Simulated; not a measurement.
Mg on the Si site in 6H silicon carbide: one set of geometries, relaxed with PBE, evaluated (PAW, plane waves to 420 eV, 500 eV under r2SCAN) with PBE, r2SCAN.

Cell and caveats: 144-site cell; 2×2×1 shifted k-points; start: the Si(h) site; charged states image-corrected; finite-size errors of tenths of an eV; flagged in the runs: a host whose relaxation on this sampling wasn't shown to rest.

| quantity | PBE | r2SCAN |
|---|---|---|
| host gap (eV) | 2.01 | … |
| ε(0/−1) above the VBM (eV) | 0.37 | … |
| ε(−1/−2) above the VBM (eV) | 0.92 | … |
| neutral formation energy against hcp Mg, silicon (eV) | 4.36 | … |
| largest moment on one atom at charge 0 (μB) | 0.20 | … |
| largest moment on one atom at charge −1 (μB) | 0.14 | … |

Q: Given the lower rungs, what does r2SCAN give?

A: 
- host gap (eV), r2SCAN: 2.37
- ε(0/−1) above the VBM (eV), r2SCAN: 0.47
- ε(−1/−2) above the VBM (eV), r2SCAN: 0.99
- neutral formation energy against hcp Mg, silicon (eV), r2SCAN: 4.37
- largest moment on one atom at charge 0 (μB), r2SCAN: 0.24
- largest moment on one atom at charge −1 (μB), r2SCAN: 0.16

The program is an electronic-structure code.
